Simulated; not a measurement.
A structure of fcc Al (1 1 1) on wurtzite GaN (0 0 1), 1 Bi added to 3 surface sites at each interface (film strained to the substrate, faces as cut) off equilibrium:

```
CELL_PARAMETERS angstrom
      5.57095     0.00123     0.20073
     -2.78551     4.82702    -0.12886
      2.02959    -2.05847    30.48294
ATOMIC_POSITIONS crystal
  Ga 0.06540 0.26009 0.03859
  Ga 0.47528 0.09310 0.03849
  Ga 0.69093 0.68114 0.03807
  Ga 0.38265 0.38674 0.12604
  Ga 0.71587 0.05305 0.12604
  Ga 0.05084 0.71827 0.12297
  N  0.05684 0.37232 0.10308
  N  0.39394 0.04603 0.10319
  N  0.72041 0.70932 0.10343
  N  0.36170 0.41639 0.19017
  N  0.69515 0.08315 0.19017
  N  0.02930 0.74890 0.18844
  Ga 0.02142 0.42818 0.21153
  Ga 0.35293 0.09109 0.21151
  Ga 0.69013 0.75966 0.21147
  Ga 0.32639 0.46637 0.29783
  Ga 0.65974 0.13315 0.29786
  Ga 0.99291 0.79996 0.29815
  N  0.00025 0.45700 0.27599
  N  0.33295 0.12227 0.27597
  N  0.66758 0.78964 0.27595
  N  0.30502 0.49606 0.36230
  N  0.63856 0.16321 0.36235
  N  0.97151 0.82981 0.36254
  Ga 0.96481 0.50655 0.38440
  Ga 0.29794 0.17338 0.38442
  Ga 0.63056 0.83970 0.38437
  Ga 0.27152 0.55233 0.47130
  Ga 0.59717 0.21000 0.47105
  Ga 0.93839 0.87731 0.47099
  N  0.94291 0.53530 0.44885
  N  0.27611 0.20372 0.44889
  N  0.61010 0.86969 0.44879
  N  0.23200 0.56070 0.53553
  N  0.59800 0.23988 0.53500
  N  0.91850 0.92588 0.53493
  Al 0.06644 0.63935 0.65882
  Al 0.56569 0.63798 0.65928
  Al 0.91227 0.24658 0.54596
  Al 0.57420 0.14087 0.65928
  Al 0.37155 0.33640 0.73417
  Al 0.88108 0.33847 0.73546
  Al 0.37610 0.83804 0.73734
  Al 0.88045 0.84513 0.73375
  Al 0.68354 0.04200 0.81323
  Al 0.18111 0.04208 0.81249
  Al 0.68305 0.54205 0.81082
  Al 0.18232 0.54306 0.81551
  Al 0.98499 0.74786 0.89044
  Al 0.49439 0.74797 0.89283
  Al 0.98703 0.24139 0.89327
  Al 0.49109 0.24352 0.88864
  Bi 0.57472 0.58975 0.56501
  Bi 0.12742 0.64251 0.97715
```

Method: PBE (plane waves to 420 eV, PAW). No spin–orbit coupling; the runs are not spin-polarised. Its k-point mesh 6×6×1, Fermi–Dirac width 0.05 eV.

**Question.** What forces act on the atoms (eV/Å, in the order given), and what is the pressure?

**Answer.** 
```
atom      Fx      Fy      Fz
----  ------  ------  ------
Ga1    0.007   0.005  -0.002
Ga2   -0.001   0.001   0.000
Ga3   -0.007   0.000   0.003
Ga4   -0.001  -0.002   0.011
Ga5   -0.001   0.003   0.012
Ga6    0.004  -0.002   0.006
N7     0.000  -0.004  -0.006
N8    -0.001   0.001  -0.005
N9     0.003  -0.002  -0.009
N10    0.001  -0.001  -0.003
N11    0.001  -0.001  -0.003
N12   -0.002   0.000   0.001
Ga13   0.000   0.002   0.001
Ga14  -0.001  -0.001   0.002
Ga15   0.001   0.000   0.003
Ga16   0.000   0.000   0.000
Ga17   0.000   0.000   0.002
Ga18  -0.001  -0.001   0.001
N19    0.000  -0.001  -0.003
N20    0.000  -0.001  -0.001
N21   -0.001  -0.001  -0.001
N22   -0.001  -0.001  -0.001
N23    0.000  -0.002  -0.001
N24    0.000  -0.001  -0.002
Ga25  -0.003  -0.001   0.000
Ga26   0.001  -0.002   0.001
Ga27   0.000   0.002   0.001
Ga28   0.000  -0.003   0.009
Ga29  -0.002  -0.003  -0.004
Ga30   0.003   0.000   0.007
N31   -0.002   0.001  -0.004
N32    0.004   0.002  -0.005
N33    0.001  -0.005  -0.004
N34   -0.001  -0.002  -0.018
N35    0.009   0.000   0.002
N36    0.000   0.021  -0.015
Al37  -0.003   0.004   0.001
Al38   0.007   0.007  -0.030
Al39  -0.003  -0.011  -0.007
Al40   0.006  -0.008   0.003
Al41  -0.001   0.007  -0.009
Al42  -0.001   0.003   0.005
Al43  -0.004   0.003   0.005
Al44  -0.001   0.002   0.006
Al45   0.002   0.000  -0.002
Al46   0.000   0.001  -0.003
Al47   0.000   0.000  -0.001
Al48   0.000   0.001   0.003
Al49   0.000   0.001   0.006
Al50   0.004   0.005   0.000
Al51  -0.003   0.002   0.012
Al52   0.000   0.002   0.003
Bi53  -0.010  -0.016   0.053
Bi54  -0.003  -0.008  -0.020
```

Pressure: 0.85 GPa.
